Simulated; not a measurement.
Si on the 1x1 (111) surface of rock-salt TiN (cut with top plane Ti), one in a 2x2 cell, energies for each (31.2 Å²). Energies are against an atom in bulk silicon (not a free atom), without zero-point or thermal terms; each row is named by its start.

Host crystal: rock-salt TiN, a metal or without a clear band gap (PBE).

Method: PBE (plane waves to 420 eV, PAW). Each relaxation kept the threefold symmetry of its start. The top Ti run was spin-polarised (1.7 μB a cell); the other two were not.

Q: Which site binds most strongly?
A) hollow Ti-Ti-Ti over Ti at depth 2.3 Å
B) top Ti
C) over N at depth 1.1 Å

A: A, hollow Ti-Ti-Ti over Ti at depth 2.3 Å. Adsorption energies: hollow Ti-Ti-Ti over Ti at depth 2.3 Å -0.67 eV; over N at depth 1.1 Å -0.51 eV; top Ti 0.31 eV.
